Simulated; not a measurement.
Input:

End structure of the (110) surface of tetragonal SrTiO3 in its 1x1 cell (cut with top plane 2 O + 2 Sr, bottom plane 2 O + 2 Sr), relaxed from an ideal cut (the real face may reconstruct), outermost plane spacing 1.79 Å in the ideal cut (one of several cuts of this face), with 2 Sr, 2 O a cell over the bulk's ratio:

```
CELL_PARAMETERS angstrom
      5.56848     0.00000     0.00000
      0.02634     5.56842     0.00000
      0.00000     0.00000    28.00000
ATOMIC_POSITIONS crystal
  O  0.51599 0.48401 0.28899
  O  0.98401 0.01599 0.28899
  Sr 0.50667 0.00667 0.29670
  Sr 0.99333 0.49333 0.29670
  O  0.25000 0.75000 0.35458
  O  0.75000 0.75000 0.35886
  O  0.25000 0.25000 0.35886
  Ti 0.49937 0.50063 0.35730
  Ti 0.00063 0.99937 0.35730
  O  0.75000 0.25000 0.36292
  O  0.01587 0.98413 0.42979
  O  0.48413 0.51587 0.42979
  Sr 0.00042 0.50042 0.43130
  Sr 0.49958 0.99958 0.43130
  O  0.75000 0.25000 0.49558
  O  0.25000 0.25000 0.50000
  O  0.75000 0.75000 0.50000
  Ti 0.00000 0.00000 0.50000
  Ti 0.50000 0.50000 0.50000
  O  0.25000 0.75000 0.50442
  O  0.51587 0.48413 0.57021
  O  0.98413 0.01587 0.57021
  Sr 0.50042 0.00042 0.56870
  Sr 0.99958 0.49958 0.56870
  O  0.25000 0.75000 0.63708
  O  0.75000 0.75000 0.64114
  O  0.25000 0.25000 0.64114
  Ti 0.50063 0.49937 0.64270
  Ti 0.99937 0.00063 0.64270
  O  0.75000 0.25000 0.64542
  O  0.01599 0.98401 0.71101
  O  0.48401 0.51599 0.71101
  Sr 0.00667 0.50667 0.70330
  Sr 0.49333 0.99333 0.70330
```

Model: 34-atom slab, O20Sr8Ti6, 11.8 Å thick at the start, 5x5x1 mesh, Fermi-Dirac 0.025 eV, dipole correction, single point; on the structure that PBE left under its start's symmetry; no spin, no spin-orbit, no U.

Q: Estimate the ionisation potential (bulk valence edge below the top vacuum level) that r2SCAN, at the PBE geometry returns for this input.

A: 4.20 eV
